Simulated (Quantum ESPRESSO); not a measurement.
**Input and output of a self-consistent single point for Hf3Ge (I4/mmm, 4 atoms in the cell) (Quantum ESPRESSO)**

Computed with PBEsol, PSlibrary PAW (PBE) pseudopotentials (plane waves; Quantum ESPRESSO 7.5).

Input as run:

```fortran
&control
  calculation = 'scf'
  prefix = 'run'
  outdir = './work'
  pseudo_dir = './'
  tprnfor = .true.
  tstress = .true.
/
&system
  ibrav = 0
  nat = 4
  ntyp = 2
  ecutwfc = 55
  ecutrho = 330
  occupations = 'smearing'
  smearing = 'methfessel-paxton'
  degauss = 0.0099958
  input_dft = 'pbesol'
/
&electrons
  conv_thr = 1.0d-10
  mixing_beta = 0.7
/
ATOMIC_SPECIES
Hf   178.4900  Hf.pbe-spn-kjpaw_psl.1.0.0.UPF
Ge    72.6300  Ge.pbe-n-kjpaw_psl.1.0.0.UPF
CELL_PARAMETERS angstrom
  -2.093975000     2.093975000     4.638070000
   2.093975000    -2.093975000     4.638070000
   2.093975000     2.093975000    -4.638070000
ATOMIC_POSITIONS angstrom
Hf    0.000000000    2.093975000    2.319035000
Hf    2.093975000    0.000000000    2.319035000
Hf    0.000000000    0.000000000    4.638070000
Ge    0.000000000    0.000000000    0.000000000
K_POINTS automatic
8 8 8  0 0 0
```

Log, with long lists cut:

```
     file Hf.pbe-spn-kjpaw_psl.1.0.0.UPF: wavefunction(s)  5P renormalized

     Message from routine setup:
     using ibrav=0 with symmetry is DISCOURAGED, use correct ibrav instead
     G-vector sticks info
     --------------------
     sticks:   dense  smooth     PW     G-vecs:    dense   smooth      PW
     Sum        2571    1723    577                55575    30265    5847

     bravais-lattice index     =            0
     lattice parameter (alat)  =      10.3988  a.u.
     unit-cell volume          =     548.9552 (a.u.)^3
     number of atoms/cell      =            4
     number of atomic types    =            2
     number of electrons       =        40.00
     number of Kohn-Sham states=           24
     kinetic-energy cutoff     =      55.0000  Ry
     charge density cutoff     =     330.0000  Ry
     scf convergence threshold =      1.0E-10
     mixing beta               =       0.7000
     number of iterations used =            8  plain     mixing
     Exchange-correlation= PBESOL
                           (   1   4  10   8   0   0   0)

     crystal axes: (cart. coord. in units of alat)
               a(1) = (  -0.380527   0.380527   0.842852 )
               a(2) = (   0.380527  -0.380527   0.842852 )
               a(3) = (   0.380527   0.380527  -0.842852 )

     reciprocal axes: (cart. coord. in units 2 pi/alat)
               b(1) = (  0.000000  1.313968  0.593224 )
               b(2) = (  1.313968  0.000000  0.593224 )
               b(3) = (  1.313968  1.313968  0.000000 )

     ./Hf.pbe-spn-kjpaw_psl.1.0.0.UPF
     Pseudo is Projector augmented-wave + core cor, Zval = 12.0
     Shape of augmentation charge: PSQ
     Using radial grid of 1271 points,  6 beta functions with:
     Q(r) pseudized with 0 coefficients

     ./Ge.pbe-n-kjpaw_psl.1.0.0.UPF
     Pseudo is Projector augmented-wave + core cor, Zval =  4.0
     Shape of augmentation charge: PSQ
     Using radial grid of 1207 points,  4 beta functions with:
     Q(r) pseudized with 0 coefficients

     atomic species   valence    mass     pseudopotential
     Hf               12.00   178.49000     Hf( 1.00)
     Ge                4.00    72.63000     Ge( 1.00)

     16 Sym. Ops., with inversion, found

   Cartesian axes

     site n.     atom                  positions (alat units)
         1        Hf     tau(   1) = (   0.0000000   0.3805268   0.4214258  )
         2        Hf     tau(   2) = (   0.3805268   0.0000000   0.4214258  )
         3        Hf     tau(   3) = (   0.0000000   0.0000000   0.8428515  )
         4        Ge     tau(   4) = (   0.0000000   0.0000000   0.0000000  )

     number of k points=    59  Methfessel-Paxton smearing, width (Ry)=  0.0100
                       cart. coord. in units 2pi/alat
        k(    1) = (   0.0000000   0.0000000   0.0000000), wk =   0.0039062
        k(    2) = (   0.1642460   0.1642460   0.0000000), wk =   0.0156250
        k(    3) = (   0.3284920   0.3284920   0.0000000), wk =   0.0156250
   [... 56 lines left out ...]

     Dense  grid:    55575 G-vectors     FFT dimensions: (  64,  64,  64)

     Smooth grid:    30265 G-vectors     FFT dimensions: (  50,  50,  50)

     Initial potential from superposition of free atoms

     starting charge      39.9936, renormalised to      40.0000

     Self-consistent Calculation

     iteration #  1     ecut=    55.00 Ry     beta= 0.70
     Davidson diagonalization with overlap
     ethr =  1.00E-02,  avg # of iterations =  2.2

     Threshold (ethr) on eigenvalues was too large:
     Diagonalizing with lowered threshold

     Davidson diagonalization with overlap
     ethr =  2.36E-04,  avg # of iterations =  3.3

     total energy              =   -2222.80261064 Ry
     estimated scf accuracy    <       0.10446237 Ry

     iteration #  2     ecut=    55.00 Ry     beta= 0.70
     Davidson diagonalization with overlap
     ethr =  2.61E-04,  avg # of iterations =  4.9

     total energy              =   -2222.78213083 Ry
     estimated scf accuracy    <       0.16741146 Ry

     iteration #  3     ecut=    55.00 Ry     beta= 0.70
     Davidson diagonalization with overlap
     ethr =  2.61E-04,  avg # of iterations =  4.5

     total energy              =   -2222.82397222 Ry
     estimated scf accuracy    <       0.04448097 Ry

   [... 7 blocks of this kind left out ...]

     iteration # 11     ecut=    55.00 Ry     beta= 0.70
     Davidson diagonalization with overlap
     ethr =  1.20E-10,  avg # of iterations =  4.5

     total energy              =   -2222.82957469 Ry
     estimated scf accuracy    <          1.1E-10 Ry

     iteration # 12     ecut=    55.00 Ry     beta= 0.70
     Davidson diagonalization with overlap
     ethr =  2.69E-13,  avg # of iterations =  5.5

     End of self-consistent calculation

          k = 0.0000 0.0000 0.0000 (  3789 PWs)   bands (ev):

   -48.1069 -47.8798 -47.7892 -16.9847 -16.8622 -16.8622 -16.8175 -16.8175
   -16.5197 -16.2846 -16.1105 -16.1105   3.5859   9.7206  10.5215  11.6673
    11.6673  12.3012  12.9379  13.4165  14.0667  14.3292  14.3292  16.0616

          k = 0.1642 0.1642 0.0000 (  3793 PWs)   bands (ev):

   -48.1059 -47.8736 -47.7961 -16.9809 -16.8923 -16.8657 -16.8153 -16.7104
   -16.5035 -16.2931 -16.2350 -16.1018   3.8692   9.8206  10.7001  10.8010
    11.5072  12.6057  13.2291  13.3973  13.6152  14.3933  15.0295  15.8522

   [... 57 blocks of this kind left out ...]

     the Fermi energy is    13.8837 ev

!    total energy              =   -2222.82957468 Ry
     estimated scf accuracy    <          4.8E-12 Ry
     smearing contrib. (-TS)   =       0.00027155 Ry
     internal energy E=F+TS    =   -2222.82984624 Ry

     The total energy is F=E-TS. E is the sum of the following terms:
     one-electron contribution =     -57.79568601 Ry
     hartree contribution      =      48.59294579 Ry
     xc contribution           =    -130.01764592 Ry
     ewald contribution        =    -237.18229068 Ry
     one-center paw contrib.   =   -1846.42716942 Ry

     convergence has been achieved in  12 iterations

     Forces acting on atoms (cartesian axes, Ry/au):

     atom    1 type  1   force =    -0.00000000   -0.00000000    0.00000000
   [... zero for the other atoms too ...]

     Total force =     0.000000     Total SCF correction =     0.000000

          total   stress  (Ry/bohr**3)                   (kbar)     P=      -55.92
  -0.00038834   0.00000000   0.00000000          -57.13        0.00        0.00
   0.00000000  -0.00038834   0.00000000            0.00      -57.13        0.00
   0.00000000   0.00000000  -0.00036376            0.00        0.00      -53.51

   JOB DONE.
```

The run converged in 12 iterations.

The starting cell comes from a database of computed structures (which also holds hypothetical and non-ambient phases and stackings), without a prior relaxation at this level. With a pressure of about -6 GPa the cell is away from its equilibrium volume at this level.

Cost on one core of a shared machine: roughly 4 min.
